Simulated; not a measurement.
# (ZnS)7/(MgS)7 wurtzite (11-20) superlattice on ZnS (ZnS and MgS held in this type, which need not be the stable form)

A (11-20) superlattice of 7 layers of ZnS and 7 of MgS (both in the wurtzite type), in-plane lattice that of ZnS; the cell holds Zn14S28Mg14 (ZnS and MgS held in this type, which need not be the stable form). Offsets are the edge of MgS less that of ZnS.

Values marked by level come from PBE (plane waves to 420 eV, PAW); HSE06 (plane waves to 420 eV, PAW); HSE06 with spin-orbit coupling (plane waves to 420 eV, PAW). Geometries and values that name no level are of the first. Values not marked SOC have no spin–orbit coupling; PBE gaps are too small against experiment. Its k-point mesh 4×4×1, Fermi–Dirac width 0.01 eV. HSE06 ran on meshes of its own (3×3×1, 3×3×5); its edges and gaps are taken over the mesh and over extra points off it, mostly where PBE has its edges.

The period is 28.31 Å. The in-plane lattice vector is 6.660 Å. The strain of bulk MgS held on this lattice, in plane and along the normal comes out as -5.17 and -2.88 %, then +4.81 %. The PBE gap of the superlattice over the mesh and listed points off it comes out as 2.40 eV, the HSE06 gap of the superlattice over the mesh and listed points off it is 3.57 eV and the HSE06+SOC gap of the superlattice over the mesh and listed points off it is 3.56 eV. The valence offset, MgS less ZnS (PBE) is -0.72 eV. The valence offset, MgS less ZnS (HSE06 edges on the PBE line-up) is -0.71 eV.

```yaml
crystal:
  lattice:
    - [6.65977, 0.00000, 0.00000]
    - [0.00000, 6.30568, 0.00000]
    - [0.00000, 0.00000, 28.31414]
  atoms:
    - { symbol: Zn, position: [0.99783, 0.99812, 0.00317] }
    - { symbol: S, position: [0.99945, 0.37093, 0.00376] }
    - { symbol: Zn, position: [0.66884, 0.49812, 0.00317] }
    - { symbol: S, position: [0.66721, 0.87093, 0.00376] }
    - { symbol: Zn, position: [0.49994, 0.99768, 0.07119] }
    - { symbol: S, position: [0.49968, 0.37195, 0.07066] }
    - { symbol: Zn, position: [0.16673, 0.49768, 0.07119] }
    - { symbol: S, position: [0.16698, 0.87195, 0.07066] }
    - { symbol: Zn, position: [0.00009, 0.99741, 0.13867] }
    - { symbol: S, position: [0.99992, 0.37194, 0.13892] }
    - { symbol: Zn, position: [0.66658, 0.49741, 0.13867] }
    - { symbol: S, position: [0.66674, 0.87194, 0.13892] }
    - { symbol: Zn, position: [0.49997, 0.99758, 0.20671] }
    - { symbol: S, position: [0.50006, 0.37213, 0.20671] }
    - { symbol: Zn, position: [0.16669, 0.49758, 0.20671] }
    - { symbol: S, position: [0.16660, 0.87213, 0.20671] }
    - { symbol: Zn, position: [0.00009, 0.99741, 0.27476] }
    - { symbol: S, position: [0.99992, 0.37194, 0.27450] }
    - { symbol: Zn, position: [0.66658, 0.49741, 0.27476] }
    - { symbol: S, position: [0.66674, 0.87194, 0.27450] }
    - { symbol: Zn, position: [0.49994, 0.99768, 0.34224] }
    - { symbol: S, position: [0.49968, 0.37195, 0.34277] }
    - { symbol: Zn, position: [0.16673, 0.49768, 0.34224] }
    - { symbol: S, position: [0.16698, 0.87195, 0.34277] }
    - { symbol: Zn, position: [0.99783, 0.99812, 0.41026] }
    - { symbol: S, position: [0.99945, 0.37093, 0.40967] }
    - { symbol: Zn, position: [0.66884, 0.49812, 0.41026] }
    - { symbol: S, position: [0.66721, 0.87093, 0.40967] }
    - { symbol: Mg, position: [0.50136, 0.99684, 0.48173] }
    - { symbol: S, position: [0.51577, 0.38487, 0.48118] }
    - { symbol: Mg, position: [0.16530, 0.49684, 0.48173] }
    - { symbol: S, position: [0.15090, 0.88487, 0.48118] }
    - { symbol: Mg, position: [0.99976, 0.99733, 0.55644] }
    - { symbol: S, position: [0.01663, 0.38517, 0.55687] }
    - { symbol: Mg, position: [0.66690, 0.49733, 0.55644] }
    - { symbol: S, position: [0.65004, 0.88517, 0.55687] }
    - { symbol: Mg, position: [0.49961, 0.99791, 0.63180] }
    - { symbol: S, position: [0.51658, 0.38557, 0.63159] }
    - { symbol: Mg, position: [0.16706, 0.49791, 0.63180] }
    - { symbol: S, position: [0.15008, 0.88557, 0.63159] }
    - { symbol: Mg, position: [0.99989, 0.99754, 0.70671] }
    - { symbol: S, position: [0.01638, 0.38532, 0.70671] }
    - { symbol: Mg, position: [0.66678, 0.49754, 0.70671] }
    - { symbol: S, position: [0.65028, 0.88532, 0.70671] }
    - { symbol: Mg, position: [0.49961, 0.99791, 0.78163] }
    - { symbol: S, position: [0.51658, 0.38557, 0.78184] }
    - { symbol: Mg, position: [0.16706, 0.49791, 0.78163] }
    - { symbol: S, position: [0.15008, 0.88557, 0.78184] }
    - { symbol: Mg, position: [0.99976, 0.99733, 0.85699] }
    - { symbol: S, position: [0.01663, 0.38517, 0.85656] }
    - { symbol: Mg, position: [0.66690, 0.49733, 0.85699] }
    - { symbol: S, position: [0.65004, 0.88517, 0.85656] }
    - { symbol: Mg, position: [0.50136, 0.99684, 0.93170] }
    - { symbol: S, position: [0.51577, 0.38487, 0.93225] }
    - { symbol: Mg, position: [0.16530, 0.49684, 0.93170] }
    - { symbol: S, position: [0.15090, 0.88487, 0.93225] }
```
